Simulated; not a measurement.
H on the 1x1 (0001) surface of TiB2 (cut with top plane 2 B), one in a 2x2 cell, energies for each (31.9 Å²). Energies are against ½ H2(g), without zero-point or thermal terms; each row is named by its start.

These are PBE (plane waves to 420 eV, PAW) values and carry that method's errors.

Model: 45-atom slab, 9.5 Å thick at the start under the adsorbate (thin: gaps and levels are the slab's own), 5x5x1 mesh, Fermi-Dirac 0.1 eV, dipole correction, 20 atoms held, the rest relaxed; each run with such symmetry as its start has; no spin, no spin-orbit, no U, no dispersion correction.

A negative adsorption energy means that the adsorbate is more stable on the surface than in its reference. Heights count from the host atoms within 0.3 Å of the top one.

| starting site | E_ads (eV) | height (Å) | nearest host atom (Å) | bonded to | Δ work function (eV) | lateral drift (Å) |
|---|---|---|---|---|---|---|
| top B | -0.89 | 1.33 | B 1.22 | B | -0.39 | 0.0 |
| over Ti at depth 1.5 Å | 0.75 | 0.57 | B 1.83 | Ti | -0.09 | 0.0 |
| hollow beside B | -0.89 | 1.33 | B 1.22 | B | -0.39 | 0.9 |
